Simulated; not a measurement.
## Al3Pt2 (P-3m1, No. 164; structure not from a measured cell): properties by level of theory

```json
[
 {"level (code)": "LDA", "lattice parameter a (Å)": "4.174", "lattice parameter c (Å)": "5.149"},
 {"level (code)": "PBE", "lattice parameter a (Å)": "4.240", "lattice parameter c (Å)": "5.236"},
 {"level (code)": "PBEsol", "lattice parameter a (Å)": "4.205", "lattice parameter c (Å)": "…"},
 {"level (code)": "r²SCAN", "lattice parameter a (Å)": "4.211", "lattice parameter c (Å)": "…"}
]
```

**Question.** Some entries are withheld; supply them.

**Answer.** 
- PBEsol, lattice parameter c (Å): 5.184
- r²SCAN, lattice parameter c (Å): 5.191

Caveats: the relaxation could not lower the start's symmetry, so the cell can be a saddle point above a distorted one (LDA, PBE, PBEsol, r²SCAN). The program's density-functional and Hartree–Fock values are scalar-relativistic unless marked +SOC, with PAW data made under PBE.

The computed numbers hold no vibrational or temperature effects.
